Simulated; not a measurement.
Band offsets of InP less GaP at a (001) junction, both in the zinc blende type on the lattice of GaP strained by +2 %, plain interfaces, from a 6/6 superlattice relaxed at PBE. Every level ran on that geometry; hybrids on coarser meshes.

Values marked by level come from PBE (plane waves to 420 eV, PAW); r2SCAN (plane waves to 500 eV, PAW); HSE06 (plane waves to 420 eV, PAW); HSE06 with spin-orbit coupling (plane waves to 420 eV, PAW). Geometries and values that name no level are of the first. Values not marked SOC have no spin–orbit coupling; PBE gaps are too small against experiment. Its k-point mesh 6×6×1, Fermi–Dirac width 0.01 eV. HSE06 ran on meshes of its own (5×5×4, 5×5×3, 4×4×1, 4×4×3); its edges and gaps are taken over the mesh and over extra points off it, mostly where PBE has its edges. With spin–orbit coupling the bulk meshes were coarser than for HSE06 without it, so small differences between those two rows need not come from the coupling.

```tsv
level	valence offset (eV)	conduction offset (eV)	alignment
PBE	+0.21	-0.57	type I
r2SCAN	+0.20	-0.45	type I
HSE06 edges, PBE line-up	___	___	___
HSE06	___	___	–
HSE06+SOC	___	___	___
```

**Question.** Complete the blanks.

**Answer.** 
- HSE06 edges, PBE line-up, valence offset (eV): +0.22
- HSE06 edges, PBE line-up, conduction offset (eV): -0.57
- HSE06 edges, PBE line-up, alignment: type I
- HSE06, valence offset (eV): +0.22
- HSE06, conduction offset (eV): -0.57
- HSE06+SOC, valence offset (eV): +0.24
- HSE06+SOC, conduction offset (eV): -0.62
- HSE06+SOC, alignment: type I

Against the last row, PBE's valence offset differs by -0.03 eV and its conduction offset by +0.05 eV (PBE less that row).
